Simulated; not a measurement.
Cell and atoms of amorphous Si$_{36}$N$_{48}$: The frame is taken from the quench, at a set temperature of 300 K (mean kinetic temperature of the stretch 328 K), run with the CHGNet potential and a short-range wall. N atoms were pushed apart under 1.9 Å during the dynamics, to hinder bonds among them. The volume is set by the preparation, not predicted. It is a model cell: composition and starting density were chosen by hand, and all elements were melted together. The stretch lasted under a few ps.

```
CELL_PARAMETERS angstrom
      9.79232     0.00000     0.00000
      0.00000     9.79232     0.00000
      0.00000     0.00000     9.79232
ATOMIC_POSITIONS crystal
  Si 0.08556 0.51470 0.83613
  Si 0.40018 0.12278 0.02433
  Si 0.69151 0.07469 0.89023
  Si 0.34340 0.93275 0.23173
  Si 0.89950 0.88335 0.02015
  Si 0.48050 0.95977 0.51499
  Si 0.80170 0.57985 0.77976
  Si 0.90553 0.54611 0.07429
  Si 0.00629 0.89483 0.47438
  Si 0.57432 0.46212 0.61136
  Si 0.36192 0.24946 0.51199
  Si 0.30688 0.50942 0.65711
  Si 0.20644 0.49838 0.09233
  Si 0.56004 0.87603 0.99710
  Si 0.17993 0.65756 0.37604
  Si 0.47370 0.40559 0.21183
  Si 0.52447 0.13370 0.31377
  Si 0.30157 0.75238 0.89422
  Si 0.10428 0.68973 0.64985
  Si 0.68432 0.23760 0.11893
  Si 0.39205 0.69536 0.17915
  Si 0.89537 0.69047 0.26698
  Si 0.18096 0.34652 0.27921
  Si 0.77901 0.09847 0.55055
  Si 0.94077 0.12822 0.25702
  Si 0.68147 0.38842 0.91519
  Si 0.05187 0.19458 0.52896
  Si 0.79671 0.39025 0.37034
  Si 0.81886 0.88560 0.72815
  Si 0.54523 0.73630 0.73023
  Si 0.40129 0.03388 0.76282
  Si 0.70031 0.87489 0.42191
  Si 0.18555 0.23509 0.80811
  Si 0.10956 0.11605 0.07965
  Si 0.09268 0.98590 0.77834
  Si 0.61863 0.64326 0.37682
  N  0.83494 0.91613 0.53583
  N  0.18315 0.39709 0.75477
  N  0.06165 0.24065 0.19856
  N  0.27387 0.77724 0.29082
  N  0.79080 0.52914 0.95049
  N  0.19365 0.28715 0.44651
  N  0.60004 0.39183 0.08291
  N  0.94874 0.90075 0.84988
  N  0.40044 0.02080 0.36541
  N  0.75628 0.22823 0.95695
  N  0.42520 0.39005 0.58773
  N  0.55089 0.13267 0.14526
  N  0.40750 0.11039 0.60056
  N  0.87722 0.25742 0.51817
  N  0.49473 0.90326 0.68360
  N  0.92262 0.72177 0.09811
  N  0.28847 0.64226 0.04423
  N  0.72763 0.91585 0.99623
  N  0.27589 0.04767 0.11743
  N  0.47277 0.84442 0.14545
  N  0.86338 0.51066 0.24512
  N  0.08755 0.86420 0.62782
  N  0.48034 0.74854 0.89787
  N  0.01724 0.74615 0.37866
  N  0.96000 0.01106 0.12722
  N  0.68742 0.43129 0.74131
  N  0.67672 0.49163 0.45587
  N  0.74225 0.75824 0.29994
  N  0.56537 0.78385 0.47690
  N  0.78736 0.24053 0.26214
  N  0.20034 0.60372 0.54322
  N  0.34666 0.18790 0.86571
  N  0.97122 0.58202 0.72151
  N  0.26140 0.92043 0.83830
  N  0.21572 0.64516 0.79140
  N  0.02381 0.05669 0.40356
  N  0.75321 0.05189 0.72191
  N  0.49526 0.57699 0.26103
  N  0.16532 0.52014 0.26986
  N  0.10757 0.13859 0.67736
  N  0.30958 0.35460 0.14879
  N  0.51810 0.03961 0.91573
  N  0.06095 0.48830 0.00365
  N  0.63891 0.04893 0.43270
  N  0.72321 0.74131 0.73649
  N  0.07779 0.14415 0.91768
  N  0.47351 0.60069 0.66077
  N  0.47244 0.28978 0.35485
```

Calculation: PBE, scalar-relativistic without spin-orbit coupling (plane waves to 420 eV, PAW). Sampling: the zone centre alone; Fermi-Dirac width 0.02 eV; no spin polarisation.

Task: What static pressure (without the ions' kinetic part) does the frame have on this sampling and cutoff?

Result: 26.7 kbar

Task: Give the DFT forces beside those of the CHGNet potential, and the mean absolute difference of the components.

Result: 
```
atom     Fx     Fy     Fz  Fx CHGNet  Fy CHGNet  Fz CHGNet
----  -----  -----  -----  ---------  ---------  ---------
Si1    1.84   0.41  -1.09       1.64       0.53      -1.10
Si2    0.99   1.78  -1.35       1.07       1.58      -0.94
Si3    1.45   0.09   0.09       1.07      -0.14      -0.33
Si4   -0.89  -1.08   0.77      -0.53      -1.38       0.53
Si5   -0.46  -0.55   0.91      -0.26      -0.42       0.90
Si6   -1.07  -0.24   2.03      -0.23      -0.02       0.68
Si7   -0.12   0.35  -0.26      -0.41       0.10       0.03
Si8    0.69   0.25  -0.61       0.26       0.49      -0.13
Si9    0.15   0.26   0.07      -0.04       0.59      -0.03
Si10   0.27   1.77  -0.23       0.92       1.20      -0.60
Si11  -0.01   1.40  -2.14       0.25       1.21      -1.82
Si12   1.37   0.75   0.51       0.73       0.69       0.31
Si13   1.45   1.70   1.33       1.29       0.49       1.76
Si14  -1.63  -1.30  -0.35      -0.72      -0.77      -0.19
Si15  -1.11   0.55  -0.50      -0.92       0.22      -0.35
Si16  -0.39  -0.11   0.02       0.01      -0.21      -0.05
Si17  -0.23  -0.59   0.84      -0.15      -0.53       1.02
Si18   1.01   0.93   0.67       0.61       0.21       0.63
Si19  -0.66   1.68   2.45      -0.48       1.15       2.37
Si20   0.07   1.19  -0.34       0.44       1.34      -0.17
Si21  -0.49  -0.49   0.30      -0.63      -0.19       0.35
Si22   0.39   0.22   0.45       0.31      -0.20      -0.25
Si23  -0.20  -2.06   1.56      -0.48      -1.30       0.75
Si24   0.23   0.89   0.57      -0.07       0.84       0.04
Si25  -0.10   0.41   0.85      -0.13       0.42       0.66
Si26   1.04   1.07   1.59       0.50       0.75       1.00
Si27   0.52   0.42  -3.04       0.15       0.22      -2.70
Si28   1.07  -1.10  -0.49       0.98      -1.05      -0.50
Si29   0.16   0.36  -0.61       0.23       0.65      -0.46
Si30  -1.17   3.36   0.35      -0.95       2.33       0.41
Si31  -0.55  -0.20   1.84      -0.38      -0.03       1.43
Si32   0.42  -0.50  -0.04       0.42      -0.20       0.04
Si33  -0.40  -1.60   1.49      -0.30      -1.52       0.65
Si34  -0.09  -0.84   0.29      -0.50      -0.68       0.57
Si35   1.62  -0.34   1.27       0.83       0.01       0.81
Si36  -1.62   0.55  -1.08      -0.90       0.26      -0.70
N37    0.31  -0.04   0.00       0.34      -0.18      -0.21
N38    0.91   0.81  -0.42       0.67       0.80      -0.47
N39    0.94   0.61   0.05       0.93       0.14      -0.20
N40    1.10   0.08  -0.28       0.88       0.29      -0.20
N41   -0.70  -0.98  -1.83      -0.40      -0.48      -1.89
N42   -0.05  -0.82   1.04       0.10      -0.92       0.91
N43   -0.52  -0.66   0.06      -0.62      -0.46       0.16
N44    0.46  -0.47  -0.34       0.77      -0.45      -0.34
N45   -0.21  -0.81  -0.09      -0.28      -0.65       0.00
N46   -1.06  -1.13  -0.73      -0.85      -1.00      -0.49
N47   -3.19  -2.11   0.52      -2.82      -1.45       0.81
N48   -0.95  -0.96  -0.42      -0.93      -1.17      -0.53
N49   -0.05  -0.47   0.12      -0.22      -0.66       0.22
N50   -0.72  -0.11  -0.41      -0.59      -0.31       0.03
N51    0.10  -0.75  -1.34      -0.18      -0.38      -0.72
N52    0.77   0.48  -0.61       0.81       0.53      -0.36
N53    0.86   0.56   0.17       0.82       0.64       0.07
N54    0.15   1.62  -1.33      -0.49       1.19      -1.02
N55   -1.40  -0.19   0.26      -1.46      -0.13       0.18
N56    0.40   0.97  -0.19       0.35       0.86      -0.06
N57    0.33   0.16   1.09       0.29       0.14       0.68
N58   -0.40  -0.45  -1.04      -0.47      -0.53      -0.41
N59    1.62   0.45  -0.26       1.29       0.25      -0.35
N60    0.18  -0.10   0.97       0.21       0.00       0.64
N61    0.74   0.07   0.14       0.91      -0.06       0.11
N62    0.44   0.53   0.50       0.81       0.58       0.62
N63    0.37   0.01   0.82       0.05      -0.01       0.68
N64   -0.63  -0.12   1.02      -0.85      -0.05       1.09
N65   -0.40   0.01  -1.14      -0.28       0.30      -0.79
N66    0.11  -0.65   0.02       0.04      -0.36       0.17
N67    1.19  -0.89  -2.82       0.89      -0.84      -2.21
N68   -0.44   0.74  -0.41      -0.28       0.53      -0.03
N69   -1.62   0.75   0.43      -1.25       0.62       0.07
N70   -0.85  -0.02  -0.31      -0.58       0.29       0.03
N71   -1.96  -0.98  -1.17      -1.42      -0.84      -0.93
N72   -0.45  -0.07   0.52      -0.33      -0.10       0.52
N73   -0.96   0.66   1.07      -0.88       0.71       1.06
N74   -0.29   0.22   0.37      -0.26       0.34       0.10
N75   -0.60  -0.01  -0.59      -0.40       0.19      -0.41
N76    0.47  -1.33   0.09       0.34      -0.83       0.22
N77    0.09   0.72  -0.93      -0.16       0.58      -1.00
N78    0.74  -2.14  -0.41       0.56      -1.49      -0.54
N79   -1.60  -0.71  -0.26      -1.55      -0.52      -0.09
N80    1.60   0.17   0.57       1.35       0.08       0.55
N81    0.89  -2.63   0.44       0.79      -1.96       0.43
N82    0.76   0.61  -1.27       0.87      -0.06      -1.50
N83   -0.16  -0.27   0.22      -0.15      -0.40       0.39
N84    0.15   0.27  -0.01       0.01       0.57       0.41
```
(forces in eV/Å)
Mean absolute difference 0.248 eV/Å against an r.m.s. DFT component of 0.96 eV/Å.
